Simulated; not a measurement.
Native point defects in metastable zinc-blende AlN, Al-rich limit (Δμ(Al) = 0.00 eV, Δμ(N) = -2.69 eV), Fermi level 3.00 eV above the valence-band maximum.

Computed with PBE, PAW (plane waves to 420 eV). Set-up: 64-site cell; 2×2×2 shifted k-points; host gap 3.31 eV; charged states image-corrected; corrections pass 1 eV, so highly charged states may be off by several tenths; flagged in the runs: for some of the defects a doubtful potential alignment, a strain field that reaches the edge of the cell. The N interstitial started in the void with 4N nearest left it and relaxed to the same split N–N pair as the one started as a pair, so the two sets of N rows describe one defect.

```tsv
defect	charge	E_f at the VBM (eV)
N interstitial started as a split pair with N	+2	5.84
N interstitial started as a split pair with N	+1	6.04
N interstitial started as a split pair with N	0	7.59
N interstitial started as a split pair with N	−1	9.77
N interstitial [void with 4N nearest]	+2	5.85
N interstitial [void with 4N nearest]	+1	6.03
N interstitial [void with 4N nearest]	0	7.59
N interstitial [void with 4N nearest]	−1	9.76
Al interstitial [void with 4N nearest]	+3	-0.73
```

Which of these defects is cheapest at this Fermi level, each in its lowest charge state (E_f = E_f(VBM) + q E_F)?

N interstitial [void with 4N nearest]: q = −1, 9.76 + (−1)(3.0) = 6.76 eV; N interstitial started as a split pair with N: q = −1, 9.77 + (−1)(3.0) = 6.77 eV; Al interstitial [void with 4N nearest]: q = +3, -0.73 + (+3)(3.0) = 8.27 eV. Not listed: Al vacancy, N vacancy, N vacancy (broken-bond start). The cheapest of those listed is the N interstitial, a split N–N pair with q = −1. The 0.01 eV between its two starts is numerical noise.
